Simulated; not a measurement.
Consider KZnF3 in the cubic perovskite structure (space group Pm-3m, No. 221; a = 4.1275 Å). Axes: x, y, z lie along the cube axes.

The values are results of PBE, spin-orbit coupling left out, not measurements.

For the base:

The electron mass is 0.44 mₑ (at Γ).

One thing is altered: uniaxial strain ε_zz = +1.20 %, all other strain components held at zero, atoms relaxed at fixed cell.

Task: What happens to the energy relative to the base?

Result: The energy goes up by 0.7 meV/atom.

Task: Estimate the effect on the electron mass.

Result: The electron mass is still 0.44 mₑ (at Γ).

The levels and masses belong to the bands next to the band gap. Masses are band curvatures over ±0.01 Å⁻¹ around the edge. No phonon test of stability was made. Many cubic perovskites are stable only at high temperature; tilts and polar distortions were not tested.
